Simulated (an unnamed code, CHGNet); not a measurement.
MoS2 (R3m, No. 160, 3 atoms in the cell; start mp-1434; a measured phase of this formula has another space group): lattice parameter c by level of theory

No measured value is used here.

```
level (code)           value (Å)
---------------------  ---------
CHGNet 0.3.0              26.367
LDA (unnamed code)              17.978
PBE (unnamed code)              22.163
PBEsol (unnamed code)           18.853
PBE-D3(BJ) (unnamed code)       17.993
PBE-D4 (unnamed code)           18.114
r²SCAN+rVV10 (unnamed code)     18.569
HSE06 (unnamed code)            21.710
```

The crystal itself was run without spin with LDA, PBE, PBEsol, PBE-D3(BJ), PBE-D4, r²SCAN+rVV10, HSE06; a magnetic state was not tried in these runs. The crystal is a stack of S–Mo–S layers held together mostly by dispersion, which PBE and HSE06 lack, so their c is long and set by a very weak attraction. CHGNet 0.3.0, trained on PBE and PBE+U data, keeps the layers themselves but moves them still further apart. CHGNet 0.3.0: the cell moved over 20 % in volume from its start. CHGNet 0.3.0, LDA, PBE, PBEsol, PBE-D3(BJ), PBE-D4, r²SCAN+rVV10, HSE06: the relaxation could not lower the start's symmetry, so the cell can be a saddle point above a distorted one. K meshes differ between the levels. The unnamed code's density-functional and Hartree–Fock values are scalar-relativistic unless marked +SOC, with PAW data made under PBE.

Machine-learned potentials (CHGNet 0.3.0) are trained on DFT data: a solid inside that data is no test of them.

A start named mp-… is a Materials Project structure, which need not be a measured phase.

The unnamed code is a first-principles code.
